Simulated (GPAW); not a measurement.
## Convergence study of the plane-wave cutoff for Sc (P-3m1, 2 atoms in the cell)

```
Sc
1.0
    1.65996    -2.87514     0.00000
    1.65996     2.87514     0.00000
    0.00000     0.00000     5.28581
Sc
2
Cartesian
  1.65996   0.95838   1.37145
  1.65996  -0.95838   3.96436
```

Method of the run: PBE, GPAW PAW datasets PBE (gpaw-data 1.0.1) (plane waves; GPAW).

Base settings: mode = pw; ecut = 800 eV; xc = PBE; kpts = 4 4 2; mesh shift (steps) = 0 0 0; occupations.name = fermi-dirac; occupations.width = 0.1 eV; nbands = -6; convergence.forces = 0.001 eV/Å; symmetry.symmorphic = false.

The second cell is the first with its lattice scaled by 0.98.

The mesh stays at the base's, so the ladder's end is converged at best in this setting alone.

Only quantities that move along the ladder and can be compared are tabulated.

The count of work is k-points × plane waves × bands × iterations; it is no time. Core times come from one kind of shared machine, to one figure; runs under 30 s give none.

The starting cell has typed, rounded lattice constants, without a prior relaxation at this level. Its lattice was rescaled by up to half a per cent. One atom was moved a little off its site on purpose. Without a gap this mesh is coarse (it stands for a supercell whose shortest vector is 11 Å).

```csv
ecut,free energy less the last step's (meV/atom),energy of the compressed cell less the first (meV/atom),pressure (GPa),count of work / last,core time / last (rough)
280 eV,86.58,5.71,-3.17,0.049,–
320 eV,34.73,7.98,-1.85,0.084,–
360 eV,16.43,7.80,-1.29,0.072,–
400 eV,7.92,8.35,-1.04,0.12,–
440 eV,4.54,8.02,-0.96,0.12,–
480 eV,2.59,8.10,-0.90,0.14,–
560 eV,0.82,8.08,-0.87,0.19,–
640 eV,0.23,8.03,-0.85,0.19,–
720 eV,0.07,8.02,-0.84,0.22,–
800 eV,0.03,8.02,-0.84,0.30,0.4
960 eV,0.02,8.02,-0.84,0.47,0.4
1080 eV,0.01,8.02,-0.84,0.40,–
1200 eV,0.01,8.02,-0.84,0.56,0.6
1400 eV,0.01,8.02,-0.85,0.61,0.6
1600 eV,0.00,8.02,-0.85,0.76,0.6
1920 eV,0.00,8.02,-0.84,1.0,1
```

Coarsest ecut that holds the pressure within 0.5 GPa of the last step, with all finer ones: 360 eV, at 0.072 of the last step's count of work; the step before is off by 1.0 GPa.

Coarsest ecut that holds the energy of the compressed cell less the first within 0.5 meV/atom of the last step, with all finer ones: 320 eV, at 0.084 of the last step's count of work; the step before is off by 2.3 meV/atom.

Coarsest ecut that holds the free energy within 0.5 meV/atom of the last step, with all finer ones: 640 eV, at 0.19 of the last step's count of work; the step before is off by 0.82 meV/atom.

The energy difference between the two cells stays within 1 meV/atom of the last step's from 320 eV on, the total only from 560 eV on: much of the error is common to both cells and cancels.

At the lowest cutoff the pressure lies 2.3 GPa under the last step's, the usual sign of Pulay stress in an incomplete plane-wave basis.

Left out of this page: 1 run of the series outside the window shown, repeating another row's setting, or not comparable.
